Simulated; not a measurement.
**Cl interstitial (zinc-blende CdTe host)**

All values below come from PBE, PAW (plane waves to 420 eV). Cell and caveats: 64-site cell; 2×2×2 shifted k-points; start: void with 4Te nearest; host gap 0.58 eV; charged states image-corrected; no spin–orbit coupling; finite-size errors of tenths of an eV; relaxed from one start, so a lower configuration may exist.

Neighbours after relaxation, in Å: of the Cl atom: Cd 3.13, Cd 3.14, Cd 3.16, Te 3.16, Te 3.16, Te 3.16, Te 3.17, Cd 3.17 (the shell may go on).

The name describes the start; the neighbours show where the atoms ended.

```csv
charge,moment (μB),largest move off a lattice site (Å),image correction with alignment (eV)
−1,not spin-polarised,0.32,0.03
```

No usable result was obtained for charge +1, 0.
